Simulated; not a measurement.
The parent structure is CdS in the zinc blende structure (space group F-43m, No. 216; a = 5.825 Å). Axes: x, y, z lie along the cube axes.

Level of theory: plane-wave PAW DFT at the PBEsol level (unnamed code 420 eV), spin-orbit coupling left out, earlier PAW set.

Modification: every lattice vector is stretched by 0.87 %, atoms relaxed at fixed cell.

Question: Predict the stress tensor and what it implies for the stiffness.

Answer: Stress of the strained cell less that of the base (GPa, compression positive):
```
  -1.50    0.00    0.00
   0.00   -1.50    0.00
   0.00    0.00   -1.50
```

Then B = −ΔP/(ΔV/V₀) with ΔV/V₀ = 0.0263 gives secant stiffness values (nonlinear terms included at this strain): B ≈ 57 GPa.

No phonon test of stability was made.
